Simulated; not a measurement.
**Ag2S, pressure series**

The reference is Ag$_{2}$S in the anti-fluorite structure (space group Fm-3m, No. 225; a = 6.236 Å; a model cell, its experimental status unchecked).

Cell and atoms are relaxed at each pressure.

Method: Kohn–Sham DFT with the PBE functional, run with PAW and 420 eV plane waves, no spin-orbit coupling, earlier PAW set.

Two rows of this table had their results exchanged by mistake.

```csv
pressure,volume per atom (Å³),shortest distance (Å),band gap
pressure −2 GPa,20.92,2.732,zero
pressure −1 GPa,20.55,2.715,zero
pressure 3 GPa,12.71,2.314,zero
pressure 7 GPa,18.53,2.623,zero
pressure 15 GPa,17.30,2.564,zero
pressure 30 GPa,15.81,2.488,zero
pressure 50 GPa,14.54,2.420,zero
pressure 75 GPa,13.48,2.359,zero
pressure 100 GPa,19.38,2.663,zero
```

### Question
Which two?

### Answer
The rows for pressure 3 GPa and pressure 100 GPa: the volume has to fall steadily with pressure, so 19.38 Å³ belongs to pressure 3 GPa and 12.71 Å³ to pressure 100 GPa.

Load acts through the strain it causes; cell and atoms are relaxed under it. Stability against distortions was not tested. Competing high-pressure phases were not computed. The final runs are not spin-polarised. This is not the structure that Ag2S has at room temperature and ambient pressure. A zero or small gap of Ag2S can be the functional's error rather than a property of the material.
